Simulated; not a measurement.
Amorphous In20O30, 50 atoms at 6.58 g/cm³, one PBE-relaxed geometry, zone centre. Methods: PBE, scalar-relativistic without spin-orbit coupling; r2SCAN, scalar-relativistic without spin-orbit coupling; HSE06, scalar-relativistic without spin-orbit coupling; PBE0, scalar-relativistic without spin-orbit coupling. Plane waves to 420 eV (r2SCAN 500 eV); exact exchange is cut at the cell's faces. At PBE the levels at the filled edge of the gap are localised (band-tail or defect states). The spacings are values of this cell at the zone centre, not converged gaps of the glass. All rungs ran without spin polarisation.

A CHGNet melt-quench gave the starting glass, which DFT then relaxed. O atoms were pushed apart under 1.9 Å during the dynamics, to hinder bonds among them. The hot cell started wider than the set density and was brought back towards it in steps. It is the lowest in DFT energy of 2 quenches. It is a model cell: composition and starting density were chosen by hand, and all elements were melted together. No dispersion term was used. Its density started from a set value of 6.03 and ended at 6.58 g/cm³. The simulated quench (nominally 180 K/ps over its main leg) is rapid and tends to freeze in more defects than a deposited or slowly cooled glass has. A cell of this size samples the disorder only roughly. The volume was free in the relaxation, at fixed shape. Stress components on the final sampling reach 2.6 GPa. On a 2×2×2 Γ-centred mesh force components of up to 0.12 eV/Å stay, since the relaxation ran on the zone centre alone.

The relaxation ran on the zone centre alone. At PBE the level gap is 0.32 eV on a 2×2×2 Γ-centred mesh, and the spacing at the zone centre alone 0.31 eV.

**Question.** What zone-centre spacing does r2SCAN give, roughly?

**Answer.** 0.75 eV (+0.44 eV against PBE).

**Question.** What zone-centre spacing does HSE06 give, roughly?

**Answer.** 1.76 eV (+1.45 eV against PBE).

**Question.** What zone-centre spacing does PBE0 give, roughly?

**Answer.** 2.49 eV (+2.18 eV against PBE).

The highest filled and the lowest empty state spread over these numbers of atoms (participation numbers): PBE: 4.0 and 47.4; r2SCAN: 4.2 and 47.4; HSE06: 4.8 and 47.2; PBE0: 4.8 and 47.2.
